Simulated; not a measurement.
## What strain tensor (xx, yy, zz, yz, xz, xy) = (−0.03, +3.29, −0.34, +1.08, +1.22, +0.05) % does to CdSe

The reference is CdSe in the zinc blende structure (space group F-43m, No. 216; a = 6.196 Å). Axes: x, y, z lie along the cube axes.

The change: strain tensor (xx, yy, zz, yz, xz, xy) = (−0.03, +3.29, −0.34, +1.08, +1.22, +0.05) %; the atoms relax in the strained cell.

Computed with PBE (PAW; 420 eV plane waves; spin-orbit coupling left out). Γ-centred 9×9×9 mesh, Fermi–Dirac width 0.05 eV.

```json
[
 {"quantity": "space group", "base": "F-43m (No. 216)", "changed": "P1 (No. 1)", "shift": "–"},
 {"quantity": "shortest interatomic distance", "base": "2.683 Å", "changed": "2.699 Å", "shift": "+0.016 Å"},
 {"quantity": "energy relative to the base (free energy F)", "base": "0 meV/atom", "changed": "+6.9 meV/atom", "shift": "+6.9 meV/atom"},
 {"quantity": "pressure (mean of the normal stresses, compression positive)", "base": "-0.01 GPa", "changed": "-1.23 GPa", "shift": "-1.22 GPa"},
 {"quantity": "band gap (an upper bound: an edge found on the path is not a true extremum; the changed cell)", "base": "0.49 eV", "changed": "0.34 eV", "shift": "-0.15 eV"},
 {"quantity": "largest internal atomic displacement", "base": "–", "changed": "0.018 Å", "shift": "–"},
 {"quantity": "stress (xx, yy, zz, yz, xz, xy; compression positive)", "base": "–", "changed": "(-1.03, -1.68, -0.97, -0.46, -0.54, -0.03) GPa", "shift": "–"}
]
```

Final structure:

```
CELL_PARAMETERS angstrom
      0.03904     3.23353     3.12106
      3.13485     0.03485     3.12525
      3.09860     3.20146     0.07110
ATOMIC_POSITIONS crystal
  Se 0.75019 0.74976 0.75402
  Cd 0.99981 0.00024 0.99598
```

Whether these cells are dynamically stable was not tested.
